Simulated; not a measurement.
The reference is RuO2 in the rutile structure (space group P4_2/mnm, No. 136; a = 4.523 Å, c = 3.119 Å).

(Cell as relaxed with PBE.)

Levels (PAW): PBE (420 eV, no spin-orbit coupling); PBEsol (420 eV, no spin-orbit coupling).

Each level relaxes its own structure.

```json
[
 {"quantity": "volume per atom", "PBE": "10.64 Å³", "PBEsol": "10.28 Å³"},
 {"quantity": "lattice parameter a", "PBE": "4.523 Å", "PBEsol": "4.466 Å"},
 {"quantity": "lattice parameter c", "PBE": "3.119 Å", "PBEsol": "3.092 Å"},
 {"quantity": "band gap", "PBE": "zero", "PBEsol": "zero"}
]
```

PBE's volume per atom lies 0.36 Å³ above PBEsol's (3.5 %); PBE's lattice parameter a lies 0.057 Å above PBEsol's (1.3 %); PBE's lattice parameter c lies 0.027 Å above PBEsol's (0.9 %); the two agree on the band gap. Neither level is exact; PBEsol is the comparison here, not a measurement.

No phonon test of stability was made. No Hubbard U is applied, and correlation can decide whether such a compound is a metal. The final runs are not spin-polarised.
